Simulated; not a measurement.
```xyz
2
Lattice="0.0000 2.4281 2.4281 2.4281 0.0000 2.4281 2.4281 2.4281 0.0000" Properties=species:S:1:pos:R:3 pbc="T T T"
Y      0.0000     0.0000     0.0000
N      2.4281     2.4281     2.4281
```

Levels: band masses from r2SCAN, rigid bands; dielectric response and phonons from the program with r2SCAN, on a slightly larger rock-salt cell (2.448 Å in place of 2.428 Å in the lattice vectors).

### Question
How strongly do carriers couple to polar optical modes here, and what mobility does that allow at 300 K?

### Answer
electrons: mass 0.22 mₑ, α = 0.60, about 860 cm²/(V·s) by the iterated Boltzmann equation for weak coupling; holes: mass 0.51 mₑ, α = 0.92, about 240 cm²/(V·s) by the iterated Boltzmann equation for weak coupling (ε∞ 9.6, static ε 77, LO 68 meV).

Model: isotropic Fröhlich coupling of one parabolic band to one effective longitudinal optical (LO) phonon, from the dielectric constants and phonon modes at the zone centre, chosen so that α equals the sum over the polar modes. Acoustic, nonpolar, intervalley and impurity scattering are left out, and they lower the mobility further; with several valleys or bands the averaged mass is a rough stand-in. Semilocal functionals tend to overestimate ε∞, which makes α low and the mobility high.
